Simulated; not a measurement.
Starting structure for a constructed model of the (0001) surface of hcp Ru, (√3x√3)R30° layer of Cl, one a cell, in the other hollow (bottom of the slab: a bare face, its two planes held).

```yaml
crystal:
  lattice:
    - [4.08210, 2.35680, 0.00000]
    - [-4.08210, 2.35680, 0.00000]
    - [0.00000, 0.00000, 29.00000]
  atoms:
    - { symbol: Ru, position: [0.33333, 0.00000, 0.27924] }
    - { symbol: Ru, position: [0.66667, 0.66667, 0.27924] }
    - { symbol: Ru, position: [0.00000, 0.33333, 0.27924] }
    - { symbol: Ru, position: [0.33333, 0.33333, 0.35326] }
    - { symbol: Ru, position: [0.66667, 0.00000, 0.35326] }
    - { symbol: Ru, position: [0.00000, 0.66667, 0.35326] }
    - { symbol: Ru, position: [0.33333, 0.00000, 0.42727] }
    - { symbol: Ru, position: [0.66667, 0.66667, 0.42727] }
    - { symbol: Ru, position: [0.00000, 0.33333, 0.42727] }
    - { symbol: Ru, position: [0.33333, 0.33333, 0.50129] }
    - { symbol: Ru, position: [0.66667, 0.00000, 0.50129] }
    - { symbol: Ru, position: [0.00000, 0.66667, 0.50129] }
    - { symbol: Ru, position: [0.33333, 0.00000, 0.57531] }
    - { symbol: Ru, position: [0.66667, 0.66667, 0.57531] }
    - { symbol: Ru, position: [0.00000, 0.33333, 0.57531] }
    - { symbol: Ru, position: [0.33333, 0.33333, 0.64933] }
    - { symbol: Ru, position: [0.66667, 0.00000, 0.64933] }
    - { symbol: Ru, position: [0.00000, 0.66667, 0.64933] }
    - { symbol: Cl, position: [0.33333, 0.66667, 0.72076] }
```

Calculation: PBE (plane waves to 420 eV, PAW).

Model: 19-atom slab, 12.8 Å thick at the start, 9x9x1 mesh, Fermi-Dirac 0.1 eV, dipole correction, 6 atoms held, the rest relaxed; held to the start's symmetry, so lower structures may exist; no spin, no spin-orbit, no U. Held atoms (counted from 1): 1, 2, 3, 4, 5, 6.

Task: Which atoms move most when this structure relaxes, how far, and what energy is gained?

Result: the energy falls by 0.21 eV. In PBE it is, or lies within 0.01 eV a 1x1 cell of, the lowest of the 2 structures of its composition computed so far; larger cells were not tried. Moves over a fifth of the largest (Å, atoms counted from 1):

| atom | Δx | Δy | Δz |
|---|---|---|---|
| Cl19 | 0.00 | 0.00 | -0.18 |
| Ru16 | -0.02 | 0.01 | -0.07 |
| Ru17 | 0.00 | -0.02 | -0.07 |
| Ru18 | 0.02 | 0.01 | -0.07 |

Path of the relaxation:

```tsv
step	E − E_final (eV)	largest force component (eV/Å)
1	0.214	0.945
2	0.060	0.649
3	0.002	0.127
4	0.001	0.094
5	0.000	0.022
6	0.000	0.002
```
